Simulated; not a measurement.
Starting geometry of a relaxation of a model of partly ordered Ti27O56 on rock-salt TiN (001), as a machine-learned potential (CHGNet) left it. It is a model cell: composition and starting density were chosen by hand.

```
Ti63N36O56
1.0
    9.00904     0.00000     0.00000
    0.00000     9.00904     0.00000
    0.00000     0.00000    21.27429
N Ti O
36 63 56
Cartesian
  0.04187   8.91097   0.43353
  0.02957   2.91992   0.43640
  0.01480   5.91443   0.38483
  3.04822   8.87932   0.37643
  3.04151   2.88246   0.38926
  3.05518   5.85407   0.35988
  6.07314   8.90140   0.43893
  6.06562   2.92845   0.29899
  6.07590   5.93721   0.43731
  1.54268   1.40345   2.47756
  1.53605   4.40974   2.46503
  1.54183   7.39463   2.44282
  4.54844   1.40725   2.46478
  4.54988   4.39883   2.45737
  4.53843   7.40203   2.47835
  7.54237   1.41654   2.45469
  7.54449   4.41125   2.42467
  7.55518   7.41412   2.44829
  0.03771   8.93046   4.56497
  0.03748   2.91405   4.61756
  0.02376   5.91138   4.60337
  3.03033   8.92292   4.59131
  3.03054   2.91672   4.60778
  3.04166   5.90233   4.60788
  6.02696   8.92013   4.59374
  6.03731   2.92670   4.59238
  6.03646   5.92119   4.60559
  1.53962   1.42677   6.74270
  1.52375   4.42134   6.66364
  1.52786   7.38991   6.59061
  4.53323   1.44572   6.60956
  4.54067   4.40509   6.64179
  4.49369   7.43102   6.68430
  7.51165   1.45026   6.60535
  7.53822   4.41314   6.64883
  7.53558   7.46830   6.63996
  1.48859   1.39410   0.36024
  1.48300   4.37209   0.36566
  1.48059   7.37860   0.34798
  4.59346   1.37669   0.39255
  4.57480   4.39706   0.37758
  4.62912   7.38066   0.37543
  7.58457   1.41903   0.34771
  7.54880   4.48410   0.21702
  7.57563   7.44568   0.11603
  0.03157   8.90413   2.47629
  0.03230   2.91688   2.48537
  0.01304   5.90981   2.46127
  3.04139   8.90186   2.45478
  3.03627   2.90051   2.45988
  3.04243   5.89493   2.45407
  6.05882   8.89804   2.48009
  6.05606   2.92062   2.43399
  6.06659   5.91671   2.48039
  1.54528   1.42644   4.59374
  1.53480   4.41803   4.58178
  1.54304   7.39923   4.55763
  4.53384   1.42701   4.55859
  4.53999   4.40950   4.57565
  4.52271   7.41017   4.59461
  7.52834   1.43271   4.56378
  7.53842   4.41190   4.57482
  7.53627   7.41379   4.58116
  0.04113   8.94039   6.61609
  9.00578   2.95567   6.73870
  0.06996   5.90123   6.74161
  3.01194   8.92250   6.70457
  3.07112   2.94911   6.72925
  2.98448   5.87190   6.76720
  6.00031   0.02668   6.68285
  6.05582   2.93362   6.79997
  6.04197   5.85114   6.71872
  5.47849   7.91071  15.90283
  7.55694   7.71161   8.67625
  3.09941   8.79524  19.46736
  2.87039   8.67067  11.05442
  1.42493   1.72254  12.70845
  0.03541   1.97017  15.76206
  2.39527   7.00267  13.89877
  0.24863   5.22877  15.68077
  2.82259   5.59288  10.69431
  6.02262   8.87697  11.03219
  3.09579   1.07980  16.44031
  4.30682   4.04591  13.01791
  3.01678   5.84219  19.42764
  7.11576   4.88217  12.81438
  3.77842   5.31474  15.96187
  7.87454   2.99357  10.11897
  5.74071   2.52353  16.12723
  4.52208   2.65274   9.87270
  1.50329   1.21611   8.83475
  8.21092   7.81148  13.58817
  7.54058   1.77704  12.85089
  6.80619   5.86994  17.90600
  8.97618   6.11078  10.58466
  4.45357   7.41576   8.72946
  6.13149   3.04090  19.14210
  7.41121   0.25978  18.36472
  2.95830   2.80311  19.30291
  1.77919   1.32451  19.65419
  0.36865   3.56436  16.50564
  3.23439   5.92223   8.82700
  8.41169   6.36650  12.44848
  6.04703   2.99691   8.89000
  4.18579   4.12423  10.97166
  2.60559   8.67454  12.89554
  1.72486   1.14525  10.79951
  3.04153   8.71995  17.61460
  0.14114   2.51288  13.90620
  4.72585   0.79539  15.62148
  4.44438   7.53078  10.74073
  5.55905   5.61687  13.07601
  7.47240   1.65657  19.69504
  6.18489   3.14647  12.80540
  4.53047   3.75393  15.07394
  5.47870   6.03762  16.44428
  7.12838   1.99357  15.13092
  1.78886   7.30443  19.64941
  4.45731   4.10894  19.61601
  8.90023   2.63232  11.63880
  2.08242   5.25563  15.09505
  6.43991   0.08783  12.78545
  3.25120   2.61297  17.45067
  1.63222   7.22166  10.77868
  6.28235   3.93760  17.37504
  6.03862   1.57961  17.74314
  4.39994   1.06905  10.84178
  0.65393   7.22930  14.62965
  1.68389   1.13419  15.31647
  1.79411   4.29051  19.66781
  7.68350   7.72269  19.55920
  7.19092   4.66057  19.50746
  7.52369   4.71068  10.80753
  0.08920   2.72349   8.76612
  8.95681   0.28438  12.88488
  3.76312   7.19718  15.10600
  8.37806   6.04997  17.13959
  6.97124   1.49449  10.79634
  3.07429   2.64470   8.75971
  2.89293   2.77832  12.96411
  6.01811   6.29068   8.59118
  6.93792   7.82325  14.93413
  3.09058   5.52768  17.61650
  4.37169   1.40573  19.71546
  5.92648   8.85598   8.71782
  2.94960   8.82390   8.75880
  2.98774   5.70343  12.67420
  7.45279   7.69137  10.56324
  4.35204   7.28912  19.69802
  8.65035   0.68405  17.16059
  7.94390   4.90834  14.51411
  0.04011   8.99335   8.63175
  6.24690   7.96936  17.59350
  8.81321   6.17126   8.72044
  1.27909   4.73085  10.59207
```

Calculation: PBE, scalar-relativistic without spin-orbit coupling (plane waves to 420 eV, PAW). Sampling: a 2×2×1 Γ-centred mesh; Fermi-Dirac width 0.1 eV; no spin polarisation. The cell may change along c alone.

Cut-offs for bonds: N-N 1.70 Å, N-Ti 2.64 Å, N-O 1.64 Å, Ti-Ti 3.12 Å, Ti-O 2.58 Å, O-O 1.58 Å. Two cations that share two anions don't count as bonded, nor two that share one unless they lie closer than Ti-Ti 3.04 Å.

### Question
What does the relaxation do?

### Answer
The energy falls by 6 meV/atom in 18 steps, and the largest force component goes from 0.63 to 0.027 eV/Å. The run converged. The volume changes by +1.5 %, to 1752.6 Å³ (the energy change holds a step of up to some meV/atom where a fresh plane-wave basis is taken at the new cell). Stress components of up to 3.3 GPa stay. Mean coordination at one set of cut-offs (metal atoms count anions alone where O, N, F or Cl are present; crystal and film together): N 5.69 to 5.69, Ti 5.79 to 5.78, O 2.86 to 2.84.

### Question
How do the atoms move (Å, apart from the cell's own change and a common shift)?

### Answer

```tsv
atom	dx	dy	dz
O117	-0.05	0.27	0.33
O109	-0.22	-0.29	-0.02
O125	-0.21	0.19	0.18
O142	0.18	0.26	-0.07
Ti77	-0.17	0.12	-0.22
O135	0.08	-0.09	-0.25
O131	-0.18	-0.19	-0.09
Ti93	-0.08	-0.14	-0.22
O106	0.18	-0.15	-0.11
O116	0.18	0.14	-0.10
Ti89	-0.09	0.17	0.14
Ti73	0.14	0.12	-0.11
O143	0.17	0.09	0.07
Ti88	-0.11	0.01	-0.18
O128	0.13	0.05	-0.15
Ti82	0.03	-0.10	-0.17
Ti94	0.04	0.19	0.03
O121	0.10	0.13	0.09
Ti87	0.11	0.13	0.07
O151	0.16	0.02	-0.08
O122	-0.01	-0.06	-0.16
O126	0.03	0.14	0.11
Ti79	0.16	-0.02	-0.05
O129	-0.03	-0.01	0.16
Ti92	0.13	-0.01	-0.09
O150	-0.06	0.13	0.07
O112	0.11	-0.09	-0.05
O101	0.09	0.04	-0.12
O136	0.14	0.04	-0.03
O138	0.11	-0.07	-0.06
O153	0.01	0.12	-0.08
Ti98	-0.06	0.13	0.02
O110	0.02	0.06	0.12
Ti97	0.03	0.11	0.08
Ti86	0.08	-0.10	-0.04
O132	0.07	-0.06	0.09
O108	-0.03	0.04	0.12
Ti45	-0.04	-0.01	-0.12
O115	-0.01	0.12	0.03
O127	0.04	0.00	-0.12
O148	0.01	-0.10	-0.07
Ti44	-0.01	0.00	0.12
Ti83	-0.02	-0.02	0.11
Ti91	-0.02	-0.05	-0.10
O119	0.00	0.02	0.11
Ti74	0.03	-0.08	-0.06
Ti75	-0.02	0.04	0.10
O147	0.08	-0.06	-0.01
O120	-0.03	0.09	-0.01
Ti90	-0.06	-0.01	-0.07
Ti81	0.05	-0.02	-0.07
O114	0.02	-0.09	0.01
N8	-0.04	-0.01	0.08
O140	-0.08	0.03	-0.01
Ti80	0.07	0.04	-0.03
O124	0.06	-0.05	-0.04
Ti85	-0.03	0.07	0.04
O111	0.04	-0.01	-0.08
O113	-0.03	0.00	0.08
O103	0.03	-0.05	-0.06
Ti55	-0.03	-0.05	0.06
Ti41	-0.03	-0.03	0.07
Ti84	-0.06	-0.05	-0.02
O123	0.00	0.00	0.08
Ti76	0.02	0.01	-0.08
O100	-0.02	0.05	0.06
Ti96	0.03	-0.02	-0.07
O145	0.05	-0.06	-0.03
O133	0.04	-0.04	-0.05
O141	0.00	-0.07	-0.03
Ti39	-0.02	0.00	0.07
O130	0.04	0.04	0.04
N5	-0.04	-0.01	0.06
O144	-0.04	0.02	0.05
O154	0.02	-0.06	-0.01
Ti53	-0.02	0.00	0.06
Ti72	-0.03	-0.06	0.01
O139	-0.05	0.01	-0.05
Ti43	-0.04	-0.02	0.05
Ti50	-0.02	-0.01	0.06
Ti67	-0.05	-0.04	0.01
N18	-0.03	-0.01	0.06
O152	-0.02	-0.06	-0.01
Ti63	0.00	0.00	0.06
Ti40	-0.04	0.00	0.04
O104	0.02	-0.04	-0.03
O155	0.05	-0.01	-0.01
Ti95	0.04	-0.03	-0.03
Ti52	-0.01	-0.02	0.05
O105	0.01	-0.05	0.00
Ti48	-0.03	0.01	0.05
O102	-0.01	-0.03	-0.05
Ti71	-0.02	-0.03	-0.04
Ti46	-0.03	-0.02	0.03
O149	-0.01	0.03	0.04
O107	0.02	0.02	-0.04
N1	-0.04	-0.01	-0.02
O137	-0.02	0.00	-0.04
Ti60	-0.03	-0.01	0.03
O118	-0.01	0.02	0.03
Ti54	-0.02	0.00	0.04
N26	-0.02	-0.02	0.03
Ti47	-0.02	-0.01	0.04
N31	-0.01	-0.03	0.02
N36	-0.02	-0.03	0.00
N17	-0.02	0.00	0.03
Ti59	-0.02	-0.02	-0.03
Ti68	0.01	-0.03	-0.01
O134	-0.03	-0.01	-0.02
N6	-0.02	0.02	0.02
N12	-0.02	0.00	0.03
Ti51	-0.02	-0.01	0.03
N19	-0.03	-0.02	0.01
N10	-0.03	-0.01	0.01
N28	-0.02	-0.01	-0.02
N33	0.01	-0.03	-0.02
N14	-0.02	0.00	0.02
Ti70	-0.01	0.00	-0.03
Ti99	0.00	0.01	0.03
Ti65	-0.02	-0.02	-0.01
N13	-0.02	-0.01	0.02
Ti37	-0.02	0.01	0.02
N23	-0.02	-0.02	0.02
Ti42	0.00	0.00	0.03
N7	-0.02	-0.02	0.01
N4	-0.02	0.00	0.02
N24	-0.03	-0.01	0.01
Ti57	-0.02	-0.01	-0.02
N29	-0.01	-0.02	0.01
N16	-0.02	-0.01	0.02
Ti38	-0.01	-0.02	0.02
N9	-0.03	0.00	0.01
N27	-0.01	-0.01	0.02
Ti78	-0.02	0.01	0.01
Ti49	-0.02	0.00	0.01
Ti58	-0.02	-0.02	0.00
O146	0.00	-0.02	-0.02
N34	0.00	-0.02	0.01
N11	-0.02	-0.01	0.00
N35	-0.02	-0.02	0.01
N21	-0.01	-0.01	0.02
N22	-0.01	-0.02	0.00
N32	-0.01	-0.02	0.01
N30	-0.01	-0.01	0.02
N20	-0.02	-0.01	0.01
N15	-0.02	-0.01	0.01
N3	-0.01	0.00	0.02
Ti69	-0.02	-0.01	-0.01
Ti62	-0.01	-0.01	-0.01
Ti61	-0.01	-0.01	-0.01
Ti64	0.00	-0.01	0.01
Ti56	-0.02	-0.01	0.00
N25	-0.01	-0.01	0.01
N2	0.00	-0.01	0.01
Ti66	-0.01	-0.01	0.00
```
